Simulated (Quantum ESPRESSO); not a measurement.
Several settings converged on a (110) slab of V (cut from a parent of space group no. 229; 3 atoms in the cell)

```yaml
crystal:
  lattice:
    - [1.50743, 2.13182, 0.00000]
    - [-1.50743, 2.13182, 0.00000]
    - [0.00000, 0.00000, 18.26360]
  atoms:
    - { symbol: V, position: [0.75000, 0.75000, 0.38328] }
    - { symbol: V, position: [0.25000, 0.25000, 0.50000] }
    - { symbol: V, position: [0.75000, 0.75000, 0.61672] }
```

Base method: PBE, GBRV 1.5 ultrasoft (PBE) pseudopotentials (plane waves; Quantum ESPRESSO).

Base settings: ecutwfc = 50 Ry; ecutrho = 400 Ry; occupations = smearing; smearing = gaussian; degauss = 0.0073499 Ry; potentials = {V: v_pbe_v1.4.uspp.F.UPF}; K_POINTS = automatic 10 10 1 0 0 0; conv_thr = 1e-10 Ry; mixing_beta = 0.3.

The count of work is k-points × plane waves × bands × iterations; it is no time. 

**The k-point mesh**

Only quantities that move along the ladder and can be compared are tabulated.

| K_POINTS | free energy less the last step's (meV/atom) | largest difference of a force vector from the last step's (eV/Å) | count of work / last |
|---|---|---|---|
| automatic 4 4 1 0 0 0 | 15.59 | 0.104 | 0.067 |
| automatic 6 6 1 0 0 0 | 12.54 | 0.028 | 0.15 |
| automatic 8 8 1 0 0 0 | 2.45 | 0.010 | 0.22 |
| automatic 10 10 1 0 0 0 | -0.58 | 0.002 | 0.34 |
| automatic 18 18 1 0 0 0 | 0.00 | 0.000 | 1.0 |

Coarsest K_POINTS that holds the free energy within 2 meV/atom of the last step, with all finer ones: automatic 10 10 1 0 0 0, at 0.34 of the last step's count of work; the step before is off by 2.4 meV/atom.

Coarsest K_POINTS that holds the forces within 0.005 eV/Å of the last step, with all finer ones: automatic 10 10 1 0 0 0, at 0.34 of the last step's count of work; the step before is off by 0.010 eV/Å.

**The depth of the slab**

On the (110) slab of V (cut from a parent of space group no. 229; 1 atoms in the cell), and deeper slabs.

Surface energy = (E_slab − N e_bulk)/2A, with e_bulk from the bulk crystal on its finest mesh (752 k-points); errors per atom of slab and bulk, whose meshes differ, grow with N. The bulk cell stands at -3.4 GPa at this level, so the slab is strained in the plane.

The mesh stays at the base's, so the ladder's end is converged at best in this setting alone.

Only quantities that move along the ladder and can be compared are tabulated.

| atoms | unrelaxed surface energy (J/m²) | count of work / last |
|---|---|---|
| 1 | 2.992 | 0.050 |
| 3 | 2.531 | 0.30 |
| 4 | 2.531 | 0.43 |
| 5 | 2.542 | 1.0 |

Smallest size that holds the unrelaxed surface energy within 0.1 J/m² of the last step, with all finer ones: 3, at 0.30 of the last step's count of work; the step before is off by 0.45 J/m².

On the base run: the starting cell has typed, rounded lattice constants, without a prior relaxation at this level. The slab is cut from that crystal, and its faces are unrelaxed. Its lattice was rescaled by up to half a per cent. Spin polarisation is off.
